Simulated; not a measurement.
Consider this model of partly ordered Ti18O36 on rock-salt TiN (001). The frame is taken from a snapshot of dynamics held at 1170 K (mean kinetic temperature of the stretch 1218 K), run with the CHGNet potential and a short-range wall. O and N atoms were pushed apart under 1.9 Å during the dynamics, to hinder bonds among them. The film was packed at a set density and make-up, and crystal atoms are held in the hot stages. The stretch lasted under a few ps.

```
CELL_PARAMETERS angstrom
      8.49380     0.00000     0.00000
      0.00000     8.49380     0.00000
      0.00000     0.00000    18.65944
ATOMIC_POSITIONS crystal
  N  0.24289 0.02628 0.01530
  N  0.98865 0.28715 0.01705
  N  0.24388 0.52572 0.00798
  N  0.96803 0.79538 0.02893
  N  0.73280 0.02552 0.00520
  N  0.47835 0.29309 0.01098
  N  0.73103 0.53624 0.01706
  N  0.49779 0.78357 0.01553
  N  0.24831 0.25714 0.12178
  N  0.98984 0.04439 0.12083
  N  0.22775 0.76658 0.13543
  N  0.97101 0.55325 0.13641
  N  0.76168 0.28450 0.11980
  N  0.47457 0.03785 0.13115
  N  0.71937 0.79473 0.13044
  N  0.46930 0.53385 0.12226
  N  0.22072 0.00544 0.24706
  N  0.96591 0.25602 0.25109
  N  0.23245 0.51009 0.25049
  N  0.99607 0.78878 0.24078
  N  0.71494 0.99934 0.23982
  N  0.46906 0.22754 0.25323
  N  0.71199 0.49380 0.24767
  N  0.48223 0.73760 0.23842
  N  0.23316 0.25566 0.36578
  N  0.97301 0.99911 0.34997
  N  0.21669 0.74609 0.35924
  N  0.96356 0.50609 0.35269
  N  0.71845 0.23084 0.36569
  N  0.44646 0.97592 0.35451
  N  0.74824 0.74567 0.36026
  N  0.47012 0.48861 0.36411
  Ti 0.97814 0.04813 0.01466
  Ti 0.22623 0.27161 0.01827
  Ti 0.97871 0.51775 0.02249
  Ti 0.18977 0.77557 0.01291
  Ti 0.49393 0.04213 0.99875
  Ti 0.73543 0.30650 0.00926
  Ti 0.48765 0.56372 0.00356
  Ti 0.74510 0.78138 0.00313
  Ti 0.98398 0.25746 0.13905
  Ti 0.23350 0.01693 0.12529
  Ti 0.97602 0.80718 0.13219
  Ti 0.22211 0.50494 0.13268
  Ti 0.50994 0.28616 0.11819
  Ti 0.71669 0.01478 0.12927
  Ti 0.50224 0.76842 0.12115
  Ti 0.75654 0.52038 0.13151
  Ti 0.97054 0.02412 0.24853
  Ti 0.22868 0.25736 0.24920
  Ti 0.97636 0.53380 0.24776
  Ti 0.23145 0.75577 0.24644
  Ti 0.46152 0.01446 0.24097
  Ti 0.73072 0.24711 0.24907
  Ti 0.46564 0.50382 0.23487
  Ti 0.75742 0.76452 0.24082
  Ti 0.98430 0.23580 0.36443
  Ti 0.24072 0.02199 0.36624
  Ti 0.98133 0.76324 0.37464
  Ti 0.22656 0.51763 0.36944
  Ti 0.47175 0.24529 0.37660
  Ti 0.70450 0.00048 0.35680
  Ti 0.49111 0.73606 0.35240
  Ti 0.72198 0.50594 0.36355
  Ti 0.43253 0.27808 0.90100
  Ti 0.73403 0.78581 0.47847
  Ti 0.10146 0.29128 0.74622
  Ti 0.47741 0.36609 0.68217
  Ti 0.74606 0.31385 0.78167
  Ti 0.11718 0.92641 0.82957
  Ti 0.46322 0.51573 0.48923
  Ti 0.86752 0.67049 0.83962
  Ti 0.72410 0.23277 0.47144
  Ti 0.19732 0.48595 0.58020
  Ti 0.37893 0.05343 0.55906
  Ti 0.96392 0.20554 0.58115
  Ti 0.12219 0.89013 0.56110
  Ti 0.54489 0.74817 0.63656
  Ti 0.18553 0.54384 0.89525
  Ti 0.76997 0.05669 0.89159
  Ti 0.84632 0.99210 0.70330
  Ti 0.47400 0.56466 0.80214
  O  0.45386 0.48870 0.58611
  O  0.24387 0.52704 0.80289
  O  0.48760 0.04746 0.90656
  O  0.50557 0.61666 0.71131
  O  0.49643 0.74363 0.44851
  O  0.23913 0.54020 0.46961
  O  0.67260 0.87065 0.68693
  O  0.75111 0.80409 0.89041
  O  0.77127 0.27056 0.56598
  O  0.47243 0.50567 0.90112
  O  0.73373 0.53676 0.79287
  O  0.23276 0.79109 0.90848
  O  0.36352 0.85567 0.60059
  O  0.92525 0.22291 0.69027
  O  0.21884 0.30821 0.90684
  O  0.66008 0.01714 0.48583
  O  0.19319 0.09410 0.78347
  O  0.96273 0.32968 0.81439
  O  0.97358 0.00937 0.89675
  O  0.69649 0.67733 0.56761
  O  0.10488 0.65587 0.60039
  O  0.92003 0.85678 0.78230
  O  0.21260 0.41587 0.67404
  O  0.67566 0.36916 0.68915
  O  0.21595 0.00384 0.48151
  O  0.71360 0.28078 0.90272
  O  0.45657 0.30639 0.48034
  O  0.96399 0.78955 0.47784
  O  0.96529 0.58651 0.91482
  O  0.95882 0.97119 0.60310
  O  0.16868 0.25503 0.55883
  O  0.47437 0.16418 0.62734
  O  0.48841 0.34452 0.79264
  O  0.94809 0.15479 0.46864
  O  0.76981 0.10084 0.78942
  O  0.68495 0.47375 0.45785
```

The numbers are results of PBE, scalar-relativistic without spin-orbit coupling (plane waves to 420 eV, PAW), not measurements. Sampling: a 2×2×1 Γ-centred mesh; Fermi-Dirac width 0.1 eV; no spin polarisation.

Q: What static pressure (without the ions' kinetic part) does the frame have on this sampling and cutoff?

A: 1.71 GPa

Q: Predict the force on each atom.

A: 
| atom | Fx | Fy | Fz |
|---|---|---|---|
| N1 | -1.26 | -0.17 | 0.31 |
| N2 | -0.72 | -0.44 | 0.03 |
| N3 | -1.69 | 1.20 | 0.54 |
| N4 | 0.79 | -0.92 | -2.26 |
| N5 | 0.28 | 1.02 | 0.18 |
| N6 | 0.42 | -1.03 | -0.98 |
| N7 | 0.20 | 0.66 | -0.25 |
| N8 | -0.21 | 0.64 | -0.56 |
| N9 | -0.94 | 1.47 | 2.08 |
| N10 | -1.06 | -2.65 | 1.71 |
| N11 | -0.06 | 0.31 | -1.77 |
| N12 | 2.53 | -2.07 | -0.99 |
| N13 | -2.86 | -0.85 | 1.40 |
| N14 | 1.02 | -1.43 | -1.12 |
| N15 | 2.49 | -3.01 | -0.93 |
| N16 | 1.12 | -0.83 | -0.01 |
| N17 | 0.63 | 1.07 | 0.18 |
| N18 | 1.38 | 1.27 | -0.05 |
| N19 | -0.88 | -0.36 | -0.63 |
| N20 | -1.38 | -2.53 | 1.23 |
| N21 | 0.62 | 1.10 | 1.26 |
| N22 | 0.63 | 3.70 | -0.44 |
| N23 | 1.24 | 1.02 | -0.43 |
| N24 | -0.14 | 1.41 | 0.44 |
| N25 | -1.37 | -0.21 | -0.47 |
| N26 | 0.01 | 0.28 | 0.96 |
| N27 | 0.46 | 0.71 | -0.77 |
| N28 | 1.09 | 0.23 | 1.19 |
| N29 | 0.37 | 1.57 | -1.27 |
| N30 | 3.65 | 1.90 | 0.05 |
| N31 | -1.57 | 0.87 | 0.39 |
| N32 | -0.35 | 0.88 | -1.53 |
| Ti33 | 0.47 | -0.39 | -0.78 |
| Ti34 | 0.03 | 0.36 | -0.62 |
| Ti35 | 0.19 | 1.16 | -0.07 |
| Ti36 | 2.61 | 1.03 | 0.24 |
| Ti37 | -0.93 | -1.72 | 3.48 |
| Ti38 | 0.47 | -1.27 | -0.58 |
| Ti39 | -0.17 | -2.36 | 1.16 |
| Ti40 | -0.52 | -0.13 | 0.10 |
| Ti41 | 0.76 | 2.78 | -1.16 |
| Ti42 | 1.01 | 0.41 | 0.27 |
| Ti43 | 0.27 | -1.15 | 0.48 |
| Ti44 | 0.05 | 1.47 | -0.44 |
| Ti45 | -2.02 | -0.98 | 0.69 |
| Ti46 | 0.92 | 3.41 | -0.11 |
| Ti47 | -3.13 | 0.14 | 1.99 |
| Ti48 | -3.39 | 0.78 | 0.32 |
| Ti49 | 1.02 | -1.50 | -1.07 |
| Ti50 | -0.55 | 0.17 | -0.67 |
| Ti51 | 0.58 | -1.43 | -0.07 |
| Ti52 | -0.55 | 0.29 | -0.73 |
| Ti53 | 0.79 | -1.74 | 0.32 |
| Ti54 | -1.20 | 0.94 | 0.13 |
| Ti55 | 1.11 | -0.23 | 0.68 |
| Ti56 | -2.30 | -0.34 | 1.05 |
| Ti57 | -0.58 | 0.45 | 0.79 |
| Ti58 | -2.75 | -2.07 | 1.00 |
| Ti59 | 0.67 | 0.37 | -0.11 |
| Ti60 | -0.04 | -1.02 | -0.65 |
| Ti61 | -1.11 | 1.03 | -1.57 |
| Ti62 | 0.26 | -1.37 | -0.67 |
| Ti63 | -0.92 | 0.26 | -0.06 |
| Ti64 | 0.92 | -1.10 | -1.67 |
| Ti65 | 1.53 | -0.21 | 0.04 |
| Ti66 | -1.02 | 0.30 | 1.20 |
| Ti67 | 0.68 | -0.57 | 0.19 |
| Ti68 | -1.40 | -0.79 | -2.39 |
| Ti69 | 0.35 | 1.36 | 0.00 |
| Ti70 | -0.44 | -0.62 | 2.11 |
| Ti71 | 1.14 | 1.43 | -1.45 |
| Ti72 | -1.05 | 0.65 | -1.61 |
| Ti73 | 1.23 | -0.82 | 1.25 |
| Ti74 | 2.01 | -1.15 | -0.43 |
| Ti75 | 0.06 | 2.15 | -1.73 |
| Ti76 | 0.45 | -1.90 | -1.33 |
| Ti77 | 1.80 | -3.74 | -2.59 |
| Ti78 | 1.02 | -1.03 | -2.14 |
| Ti79 | 0.15 | 0.64 | 1.53 |
| Ti80 | -2.52 | -0.11 | 0.99 |
| Ti81 | -0.30 | -0.51 | 0.91 |
| Ti82 | -0.50 | -0.79 | 1.70 |
| O83 | -1.98 | 0.86 | 1.05 |
| O84 | 0.67 | 0.69 | -0.91 |
| O85 | 0.32 | 0.88 | -3.05 |
| O86 | -0.99 | 0.17 | -1.06 |
| O87 | 0.86 | -0.72 | 2.95 |
| O88 | 0.37 | -0.61 | 1.64 |
| O89 | 0.57 | 1.41 | 0.07 |
| O90 | -1.54 | 0.51 | 1.69 |
| O91 | -0.20 | 1.12 | 0.68 |
| O92 | -0.23 | 1.60 | 1.11 |
| O93 | -0.36 | 1.36 | 1.22 |
| O94 | -1.18 | -0.79 | -1.46 |
| O95 | -0.27 | -0.37 | 0.10 |
| O96 | 1.43 | -0.83 | -0.73 |
| O97 | 0.66 | -0.08 | -0.17 |
| O98 | 0.14 | -1.54 | -1.01 |
| O99 | -0.11 | 0.69 | -1.03 |
| O100 | 0.21 | 1.22 | -0.18 |
| O101 | 2.24 | 0.53 | 0.69 |
| O102 | -0.99 | 1.92 | -0.27 |
| O103 | -0.88 | 2.00 | -0.40 |
| O104 | 2.38 | -0.67 | -1.57 |
| O105 | 0.26 | -1.11 | 1.63 |
| O106 | 1.34 | -0.50 | 0.06 |
| O107 | 1.04 | -0.93 | 0.37 |
| O108 | -0.14 | -0.76 | -0.87 |
| O109 | 0.70 | -3.73 | -1.13 |
| O110 | -0.99 | -0.04 | -0.88 |
| O111 | 1.49 | -1.64 | 1.06 |
| O112 | -1.83 | 1.86 | 2.12 |
| O113 | -0.85 | 1.19 | 0.54 |
| O114 | -0.74 | 1.13 | 1.13 |
| O115 | 0.25 | -1.59 | -0.79 |
| O116 | -1.42 | 2.32 | 0.36 |
| O117 | -1.13 | -1.51 | 0.03 |
| O118 | 1.23 | 0.60 | 1.57 |
(forces in eV/Å)
